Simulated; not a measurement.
# Step by step: formation energy of Fe_Al in Al (fcc, Fm-3m)

We look at the formation energy of Fe_Al in Al (fcc, Fm-3m). Reaction: 63 Al (fcc) + Fe (bcc) → cell A.

A: a supercell of 64 sites of Al (fcc, Fm-3m) with Fe on an Al site (12 Al at 2.78 Å); spin state with PBE: net moment 1.5 μB a cell.

Fe (bcc, Im-3m), 1 atom in the cell; spin state with PBE: net moment 2.2 μB a cell.

Method: PAW, neutral cells at 0 K with nuclei at rest, on structures from PBE. The program runs with its default PAW set. Other levels take these structures. The lattices are those relaxed with PBE, so at other levels the solids can be strained, which adds to the spread. Larger cells are relaxed from a start prepared with the learned potential CHGNet, on a coarser mesh till forces fall under 0.03 eV/Å, which some starts already meet. A dispersion term (D3(BJ), or D4 for r2SCAN) was computed beside these levels and is taken off wherever the name lacks it. Spin states are those reached from the starting moments, not proven ground states. Mesh and cell size may move defect energies by 0.1 eV or more. Cell A has symmetry Fm-3m and got no random move, so less symmetric positions, which may lie lower, weren't tried.

Total energies of the cells in eV, at zero smearing width. They compare only within one column; the weights balance every element.

| cell | atoms | weight | PBE | PBEsol |
|---|---|---|---|---|
| A: Al:Fe_Al | 64 | +1 | -38343.75652 | -37495.76178 |
| Al (fcc) | 64 | −63/64 | -34400.48348 | -33571.31442 |
| Fe (bcc) | 1 | −1 | -4480.48514 | -4448.83124 |

PBE: (-38343.75652) − 63/64 × (-34400.48348) − (-4480.48514) = -0.295 eV.

PBEsol: (-37495.76178) − 63/64 × (-33571.31442) − (-4448.83124) = -0.168 eV.
